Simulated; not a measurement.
Start from K2S in the anti-fluorite structure (space group Fm-3m, No. 225; a = 7.336 Å). Axes: x, y, z lie along the cube axes.

Level of theory: PBEsol (plane waves to 420 eV, PAW, scalar-relativistic without spin-orbit coupling).

Before the change:

Smallest direct gap: 2.58 eV

One thing is altered: a pure shear with ε_xy = ε_yx = 0.0057; the atoms relax in the strained cell.

Problem. Predict the new smallest direct gap.

Solution. The smallest direct gap falls by 0.01 eV (2.58 eV → 2.57 eV).

Problem. Estimate the effect on the stress.

Solution. The stress (xx, yy, zz, yz, xz, xy; compression positive) amounts to (0.01, 0.01, 0.01, 0.00, 0.00, -0.10) GPa.

No phonon test of stability was made.

The program is an electronic-structure code.
